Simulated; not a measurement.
Defect: Cl-vacancy pair (Cl on one host O site, one O site vacant) in polar orthorhombic HfO2, charge state +3. The step: direct exchange of Cl with the vacancy (Cl-vacancy distance between ideal sites 2.55 Å throughout); the atom moves 1.78 Å along (-0.13, -0.31, -0.10) of the unit cell; the moving atom starts with neighbours 2 Hf at 2.49, Hf at 2.52; O at 2.69, O at 2.80, O at 2.81, O at 2.82, O at 2.88, O at 2.93, O at 3.04, O at 3.05 Å and ends with Hf at 2.45, Hf at 2.47, Hf at 2.63, Hf at 2.67; O at 2.59, O at 2.66, 2 O at 2.75, O at 2.89, O at 3.16, O at 3.18 Å. A PBE band (plane-wave PAW, the Γ point alone, 96 host sites, 27 SCF runs with any check of the saddle's order, static, no finite-size correction) gives a forward barrier of 0.77 eV. The saddle point's order was not checked. The host's phase is taken as given; its stability against other phases was not computed. The charge state is imposed; whether it is stable for some Fermi level was not computed. Forms of the defect that were not tried may lie lower.

Single points at the band's start and saddle point can refine it. Rough cost of one point, in units of the band's mean SCF on the same machine:

```json
[
 {"Level": "PBE, a 2×2×2 k-point mesh shifted by half a step", "Cost of one point": "about 10"},
 {"Level": "r2SCAN at 500 eV, the Γ point alone", "Cost of one point": "about 3"}
]
```

Task: Which of these move the barrier by more than 0.1 eV, and how far does each move it?

Result: Not one does. PBE, a 2×2×2 k-point mesh shifted by half a step: 0.00 eV; r2SCAN at 500 eV, the Γ point alone: +0.01 eV. Each functional is compared with PBE at the same k-points.

The program is a first-principles code.
